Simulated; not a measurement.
A periodic model of amorphous Si30N42 on hcp Ru (0001): Atoms 1 to 48 are the crystal's; the lateral cell is the crystal's, and c was relaxed. No test for moments was run.

```xyz
120
Lattice="8.1642 0.0000 0.0000 0.0000 9.4272 0.0000 0.0000 0.0000 19.1923" Properties=species:S:1:pos:R:3 pbc="T T T"
Ru     1.5679     0.8846     0.2370
Ru     0.1437     3.1266     0.4481
Ru     1.4822     5.6311     0.1844
Ru     0.0764     7.8853     0.4695
Ru     4.2127     0.7763     0.1718
Ru     2.8315     3.1720     0.2052
Ru     4.2341     5.5430     0.2868
Ru     2.7562     7.8723     0.2335
Ru     6.9630     0.9306     0.3695
Ru     5.6027     3.1652     0.2250
Ru     6.9865     5.5092     0.2109
Ru     5.5724     7.8058     0.4412
Ru     0.1825     1.5871     2.4688
Ru     1.5128     4.0119     2.3809
Ru     0.1260     6.3124     2.4532
Ru     1.5130     8.7097     2.3941
Ru     2.8681     1.5963     2.3565
Ru     4.2001     3.9684     2.3468
Ru     2.8198     6.3445     2.3497
Ru     4.1684     8.6913     2.3512
Ru     5.5330     1.5918     2.3765
Ru     6.9299     4.0039     2.3818
Ru     5.5782     6.3043     2.4559
Ru     6.9105     8.6817     2.4857
Ru     1.4930     0.8579     4.5695
Ru     0.1198     3.1831     4.5689
Ru     1.4721     5.5557     4.5837
Ru     0.1325     7.8931     4.5820
Ru     4.2025     0.8229     4.5877
Ru     2.7903     3.1505     4.4847
Ru     4.1746     5.5947     4.5113
Ru     2.8651     7.9009     4.5279
Ru     6.9256     0.8318     4.5450
Ru     5.6202     3.1402     4.5068
Ru     6.9358     5.5511     4.5895
Ru     5.5335     7.9118     4.5812
Ru     0.0594     1.6416     6.7198
Ru     1.4898     3.9938     6.6458
Ru     0.0868     6.3716     6.7327
Ru     1.4969     8.7350     6.5844
Ru     2.8527     1.7163     6.8549
Ru     4.1969     3.9425     6.3549
Ru     2.8604     6.2563     6.7154
Ru     4.1547     8.6045     6.7346
Ru     5.4686     1.6225     6.7614
Ru     6.8940     4.0372     6.6474
Ru     5.5677     6.2735     6.6810
Ru     6.8766     8.5825     6.6656
Si     6.5591     1.5487    12.3853
Si     1.7000     1.5933    12.0150
Si     6.4923     5.7726     9.6380
Si     0.2803     5.4539    15.3047
Si     4.2556     4.0797     8.8043
Si     7.1205     0.8439     9.6750
Si     8.1601     3.4357    10.7436
Si     1.8875     6.2349    13.0811
Si     5.7300     6.9460    16.1769
Si     0.1059     1.3205    16.7623
Si     7.2721     5.6460    12.5291
Si     3.9657     2.5078    14.0061
Si     4.1689     9.3995    15.7534
Si     1.6078     1.4372     8.9037
Si     6.0943     9.2904    17.6346
Si     0.1840     7.5700    17.3331
Si     2.8798     9.0049    13.6902
Si     2.7824     6.7823    15.9888
Si     3.8428     7.4376     8.8421
Si     1.5954     5.5794     9.4490
Si     0.0687     8.6209    12.2132
Si     4.4838     4.2239    16.4153
Si     6.9984     3.2282    14.6573
Si     2.9626     4.0793    11.5560
Si     4.2335     1.9497    10.1293
Si     4.4811     6.7810    11.7727
Si     5.6244     8.2282    13.4729
Si     7.3204     4.0582    17.4452
Si     1.6871     2.9461    16.0747
Si     0.7886     7.9521     9.4609
N      2.7053     4.8476     8.3160
N      1.8041     6.0288    14.7288
N      5.9266     6.6582    12.7407
N      2.7919     8.3707    15.3421
N      5.8056     4.8254     8.3577
N      3.7936     0.8783    14.3175
N      7.7166     4.6816    13.9005
N      6.1484     3.8493    16.0700
N      2.8082     2.7916    12.7095
N      5.5544     7.6496    17.6945
N      5.0195     6.7444    10.0902
N      0.4338     6.8908    12.4485
N      1.8610     6.9594    17.4635
N      3.3334     3.3408    15.4301
N      4.6805     0.7339    17.1739
N      4.2114     3.6798    10.4856
N      4.1999     3.9960    18.1636
N      7.4440     6.5715    16.1165
N      0.0575     2.2295     9.4469
N      5.7827     1.3591    10.7512
N      2.3132     7.1422     9.8305
N      7.9134     8.8698    10.5218
N      0.1820     2.1841    15.2136
N      6.8361     9.3462    12.9556
N      1.4521     4.3861    10.7360
N      4.3192     5.9139    16.0250
N      1.1924     9.2407     8.4661
N      7.6795     9.1684    16.8057
N      3.2555     5.6296    12.2750
N      0.7231     4.3455    16.5378
N      2.5512     1.4255    10.4296
N      8.1464     6.3710     9.0765
N      1.4996     0.0430    12.7736
N      5.7434     2.6090    13.5562
N      0.0201     2.2500    12.0402
N      6.9974     4.7551    11.0216
N      5.4557     8.3063    15.1535
N      6.7509     0.6371     7.9556
N      1.7041     1.7019    17.2909
N      4.2862     2.2881     8.3660
N      4.0329     8.2325    12.6305
N      7.2871     2.3103    17.9529
```

Calculation: PBE, scalar-relativistic without spin-orbit coupling (plane waves to 420 eV, PAW).

The film was packed at random, melted and quenched on the CHGNet potential while the crystal's atoms were held, annealed with the faces free, and all was then relaxed with DFT. N atoms were pushed apart under 1.9 Å during the dynamics, to hinder bonds among them. The hot cell started wider than the set density and was brought back towards it in steps. It is the lowest in DFT energy of 8 quenches. It is a model cell: composition and starting density were chosen by hand. No dispersion term was used.

Bonds are counted up to Ru-Ru 3.21 Å, Ru-Si 2.83 Å, Ru-N 2.39 Å, Si-Si 2.60 Å, Si-N 2.06 Å, N-N 1.70 Å. Two cations that share two anions don't count as bonded, nor two that share one unless they lie closer than Ru-Ru 3.12 Å, Ru-Si 2.75 Å, Si-Si 2.38 Å.

Q: Which bonds join crystal and film, and how many per nm² of interface (two interfaces a cell)?

A: Ru-N: 21 (13.6 per nm²), Ru-Si: 12 (7.8 per nm²).

Q: Give the coordination and bond lengths of the film's atoms.

A: 
- Mean coordination of Si by anions: 3.77 (1 with 2, 5 with 3, 24 with 4); 12 close contacts or bonds to cations besides
- Mean coordination of N: 3.19 (34 with 3, 8 with 4)
- Mean Si-N bond: 1.765 Å (spread 0.044 Å, 113 counted)
- Bond angle at Si: mean 107.1°, spread 18.1°
- Bond angle at N: mean 113.7°, spread 16.9°
